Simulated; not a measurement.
**Convergence series on Sr2LuNbO6 (P2_1/c, 20 atoms in the cell)**

```xyz
20
Lattice="5.8540 0.0000 0.0000 0.0000 5.8525 0.0000 -5.8331 0.0000 8.2829" Properties=species:S:1:pos:R:3 pbc="T T T"
Sr    -2.8941     2.7766     6.2347
Sr     2.9151     3.0760     2.0482
Sr    -0.0014     5.7028     6.1897
Sr     0.0224     0.1497     2.0933
Lu    -2.9165     0.0000     4.1415
Lu     0.0000     2.9263     0.0000
Nb     0.0105     2.9263     4.1415
Nb     2.9270     0.0000     0.0000
O     -1.1564     1.2864     4.4272
O      1.1774     4.5662     3.8557
O     -1.7392     4.2127     7.9972
O      1.7602     1.6399     0.2858
O     -1.2961     1.1916     7.9531
O      1.3171     4.6609     0.3298
O     -1.5994     4.1179     4.4713
O      1.6204     1.7346     3.8116
O     -3.3323     0.0823     6.2982
O      3.3533     5.7703     1.9848
O      0.4367     3.0086     6.1262
O     -0.4157     2.8440     2.1567
```

Method of the run: PBEsol, default PAW files made with PBE (plane waves).

The starting cell comes from a database of computed structures (which also holds hypothetical and non-ambient phases and stackings), without a prior relaxation at this level. Spin-orbit coupling is off. In the base run, with a pressure of about -7 GPa the cell is away from its equilibrium volume at this level. The program's pressure includes its estimate of the finite-basis (Pulay) stress.

Held fixed: hamiltonian.xc = pbesol; hamiltonian.pseudopotentials = {kind: paw} (the program's default PAW files); scf.occupations.method = gaussian; scf.occupations.width = 0.01 eV.

ΔF is the free energy per atom less that of the last row (11 9 7).

The series runs over kpoints.mp_grid.grid = 1 1 1; 2 1 1; 2 2 1; 2 2 2; 3 2 2; 3 3 2; 4 3 3; 5 4 3; 6 5 4; 7 6 4; 8 6 5; 9 8 6; 11 9 7.

Question: From which setting on does the gap on the mesh stay within 0.05 eV of the last one?

Answer: From kpoints.mp_grid.grid = 2 2 1 on; the one before it is off by 0.066 eV.

| kpoints.mp_grid.grid | ΔF (meV/atom) | pressure (GPa) | largest force (eV/Å) | gap on the mesh (eV) | k-points | iterations |
|---|---|---|---|---|---|---|
| 1 1 1 | 275.1 | -2.66 | 1.269 | 2.795 | 1 | 10 |
| 2 1 1 | 102.2 | -5.27 | 0.960 | 2.939 | 2 | 10 |
| 2 2 1 | 8.0 | -6.86 | 0.708 | 2.990 | 4 | 9 |
| 2 2 2 | 5.6 | -6.89 | 0.686 | 2.991 | 8 | 9 |
| 3 2 2 | 2.3 | -6.95 | 0.677 | 2.999 | 8 | 9 |
| 3 3 2 | 0.18 | -6.98 | 0.673 | 3.004 | 8 | 9 |
| 4 3 3 | 0.13 | -6.98 | 0.673 | 3.004 | 14 | 9 |
| 5 4 3 | 0.02 | -6.99 | 0.672 | 3.005 | 24 | 9 |
| 6 5 4 | 0.01 | -6.99 | 0.672 | 3.005 | 42 | 9 |
| 7 6 4 | 0.00 | -6.99 | 0.672 | 3.005 | 60 | 9 |
| 8 6 5 | 0.00 | -6.99 | 0.672 | 3.005 | 84 | 9 |
| 9 8 6 | 0.00 | -6.99 | 0.672 | 3.005 | 140 | 9 |
| 11 9 7 | 0.00 | -6.99 | 0.672 | 3.005 | 195 | 10 |

Gaps are taken between levels on the mesh.

Left out of this page: 1 run of the series stopped by limits of time or memory.

Keys are those of the program.
